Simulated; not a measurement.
Base system: SiO₂ in the rutile structure (space group P4_2/mnm, No. 136; a = 4.155 Å, c = 2.661 Å). Axes: x, y, z lie along a, b, c of the conventional cell.

Level of theory: LDA, PAW, 420 eV (no spin-orbit coupling).

Base values:

| Item | Value |
|---|---|
| Volume per atom | 7.66 Å³ |
| Electron mass | 0.40 mₑ along c, 0.52 mₑ across (at Γ) |
| Hole mass | 1.7 mₑ along c, 1.1 mₑ across (at Γ) |

The change: compressive biaxial strain of 2.40 % in the plane normal to [001], as in epitaxy on a mismatched substrate; the out-of-plane cell vector and the atoms relax.

Task: Estimate the effect on the volume per atom, electron mass and hole mass.

Result: The volume per atom falls by 0.264 Å³ (7.66 Å³ → 7.39 Å³); the electron mass becomes 0.27 mₑ out of plane, 0.84 mₑ in plane (at Γ) (base: 0.40 mₑ along c, 0.52 mₑ across (at Γ)); the hole mass changes from 1.7 mₑ along c, 1.1 mₑ across (at Γ) to 1.3 mₑ out of plane, 1.0 mₑ in plane (at Γ).

The levels and masses belong to the bands next to the band gap. Masses are band curvatures over ±0.01 Å⁻¹ around the edge. No phonon test of stability was made.
